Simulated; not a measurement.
Step 3 of the relaxation of Ge on the Si site (broken-bond start) in alpha cristobalite, charge 0: positions (Å) and forces (eV/Å). The numbers are results of PBE, PAW (plane waves to 420 eV), not measurements. 2×2×2 shifted k-points, no spin polarisation. The relaxation began from the geometry relaxed at the charge before, with small random moves. Other starts of this defect can end lower.

```
96
Lattice="10.1661 0.0000 0.0000 0.0000 10.1661 0.0000 0.0000 0.0000 14.1976" Properties=species:S:1:pos:R:3:forces:R:3 pbc="T T T"
Ge     1.0877     4.0413     1.8513   -0.5025   -0.2115   -0.2562
Si     1.4878     1.5545    -0.0501   -0.3276   -0.3427   -0.0744
Si     3.6864     3.5593     3.5957    1.0083    0.4297    0.2217
Si     4.1401     1.0120     5.3428    0.0478   -0.1141    0.1607
O      0.4452     1.2594     5.8581   -0.0078    0.0332   -0.0392
O      1.1486     0.5735     1.2109    0.1107    0.3051   -0.0905
O      1.3038     3.1199     0.3508    0.0387    0.5022    0.5836
O      2.1350     3.3985     3.1548   -0.8806    0.5015   -0.7178
O      3.0088     1.3449     6.4554    0.0115    0.0068   -0.0277
O      4.2520     2.1633     4.2017   -0.3112   -0.0241   -0.1579
O      3.8326     4.6792     4.7718   -0.0957   -0.2584   -0.1140
O      4.5731     3.9790     2.2851   -0.1725   -0.1789    0.0941
Si     1.0789     4.0377     8.8458   -0.0637   -0.0393   -0.0887
Si     1.5114     1.5169     7.0567    0.0186    0.0072   -0.0215
Si     3.5885     3.6122    10.6715    0.0476    0.0390   -0.0413
Si     4.0388     1.0711    12.4433    0.0261   -0.0642   -0.1590
O      0.4890     1.2315    12.9028    0.0515    0.0455    0.0294
O      1.2704     0.5038     8.3046   -0.0400   -0.0575    0.0291
O      1.3915     3.0436     7.5983   -0.0217    0.0476    0.0352
O      2.0781     3.7829    10.0981    0.0281   -0.0061    0.0639
O      3.0187     1.3254    13.6782    0.1274    0.0269    0.0616
O      3.7668     2.0882    11.2054   -0.0088   -0.0332    0.0310
O      3.8232     4.6244    11.9216   -0.0236    0.0211    0.0402
O      4.6290     3.8907     9.4549   -0.0364    0.0037    0.0216
Si     1.0184     9.2001     1.7040    0.0509   -0.2040    0.1337
Si     1.4463     6.6355     0.0437    0.4033    0.2967   -0.4704
Si     3.5810     8.6936     3.4589    0.1097   -0.0337   -0.0114
Si     4.0099     6.1966     5.3013    0.0319    0.1738    0.0229
O      0.4583     6.3418     5.8721   -0.0313   -0.0158   -0.0468
O      1.0697     5.7704     1.3730    0.2454   -0.9711    0.6419
O      1.2894     8.2158     0.4310   -0.0986   -0.1208    0.0938
O      2.0781     8.8925     2.8944   -0.1186    0.0499   -0.0616
O      3.0011     6.4674     6.5467    0.0090   -0.0204    0.0088
O      3.7117     7.1877     4.0489    0.0005   -0.0335    0.0182
O      3.8248     9.7436     4.6646    0.0403    0.0604    0.0149
O      4.6364     8.8950     2.2387   -0.0014    0.0159   -0.0237
Si     1.0229     9.1680     8.8814    0.0298    0.0372   -0.0388
Si     1.4817     6.6102     7.1043   -0.0132   -0.0187    0.0519
Si     3.5267     8.6815    10.7073    0.0207    0.0597   -0.1386
Si     3.9716     6.1400    12.4940    0.0222   -0.0052   -0.0204
O      0.5005     6.3291    12.9539    0.0768   -0.1793    0.2970
O      1.2307     5.5706     8.3291    0.0153    0.0066   -0.0153
O      1.2881     8.1180     7.6722   -0.0111    0.0017   -0.0364
O      2.0194     8.9064    10.1387    0.0429   -0.0159    0.0558
O      2.9940     6.3561    13.7831   -0.2077   -0.0237   -0.0049
O      3.6402     7.1671    11.2780   -0.0637   -0.0569    0.0644
O      3.8399     9.7127    11.9182    0.0103    0.0598    0.0692
O      4.5760     8.8967     9.4829   -0.0339   -0.0298    0.0593
Si     6.1233     4.0779     1.7820   -0.0178    0.0840   -0.1044
Si     6.5949     1.5160     0.0034   -0.0598   -0.0339    0.0036
Si     8.5930     3.5889     3.6339   -0.4839   -0.0817    0.1916
Si     9.0677     1.0294     5.4010    0.0644   -0.0714    0.1277
O      5.5820     0.8871     6.0757   -0.0093    0.1346   -0.1007
O      6.3327     0.4820     1.2280    0.0129   -0.0113    0.0026
O      6.4102     3.0280     0.5721   -0.0246    0.0127    0.0475
O      7.0784     3.8295     3.0680    0.1984   -0.0432    0.0897
O      8.1251     1.1909     6.7165   -0.0596    0.0145    0.0260
O      8.6329     2.0897     4.2589    0.0870    0.0796   -0.1629
O      8.9000     4.6396     4.8338    0.0868    0.1066   -0.0254
O      9.5949     3.7166     2.3722    0.6494    0.1876   -0.2836
Si     6.1314     4.0108     8.8505   -0.0175   -0.0397    0.0103
Si     6.5963     1.3707     7.2436    0.0108   -0.0804    0.0852
Si     8.7063     3.5622    10.5954   -0.0102    0.0169    0.0701
Si     9.1212     1.0449    12.3980   -0.0164   -0.0438   -0.0407
O      5.5620     1.2515    12.9724    0.0203    0.0357    0.0296
O      6.3750     0.4499     8.5656   -0.0272    0.0164   -0.0410
O      6.3339     2.9226     7.6549    0.0310    0.0190   -0.0168
O      7.1881     3.7872    10.0642   -0.0223    0.0182   -0.0036
O      8.1065     1.3425    13.6340    0.0746    0.0336    0.0162
O      8.8361     2.0359    11.1407    0.0071   -0.0045    0.0142
O      9.0283     4.5773    11.8264    0.0157   -0.0411   -0.0319
O      9.7163     3.7937     9.3462    0.0754    0.0415   -0.0272
Si     6.1707     9.1158     1.7454   -0.0337    0.0517    0.0554
Si     6.5995     6.5868    -0.0360   -0.0565    0.0691   -0.0855
Si     8.6823     8.6957     3.5378   -0.0626    0.0016    0.1079
Si     9.1026     6.1797     5.3225    0.0697   -0.0281    0.0069
O      5.5341     6.4233     5.8275   -0.0934   -0.0705   -0.0878
O      6.3505     5.5824     1.2102    0.0130   -0.0809    0.0853
O      6.5153     8.1172     0.5119   -0.0209   -0.0526   -0.0348
O      7.1520     8.8710     3.0175    0.0294   -0.0144   -0.0103
O      8.0791     6.5171     6.5337   -0.0638   -0.0525    0.0195
O      8.8804     7.1647     4.0501    0.0039   -0.0100   -0.0284
O      8.9436     9.6919     4.7968    0.0020   -0.0254   -0.0680
O      9.6869     8.9857     2.2962    0.0129    0.0233   -0.0757
Si     6.1146     9.0693     8.9943    0.0587   -0.0405    0.0240
Si     6.5498     6.6136     7.0789    0.0896    0.0641    0.0433
Si     8.6901     8.6542    10.6623   -0.0545   -0.0045   -0.0515
Si     9.1705     6.1003    12.3732   -0.1742    0.0440   -0.2228
O      5.5043     6.3579    12.9828    0.0610    0.0057    0.0253
O      6.3050     5.4970     8.2284   -0.0019    0.0105    0.0214
O      6.3596     8.0911     7.7221   -0.0037    0.0335   -0.0273
O      7.1264     8.7274    10.2185    0.0037   -0.0167   -0.0193
O      8.0810     6.3494    13.5466    0.0434    0.0358    0.0815
O      8.9623     7.1189    11.1223    0.0558    0.0484    0.0605
O      8.9444     9.6701    11.9054   -0.0183   -0.0062    0.0417
O      9.6508     9.0334     9.4009   -0.0003   -0.0084    0.0153
```

The cell's energy here lies 0.29 eV above the relaxed end, reached after 9 steps.
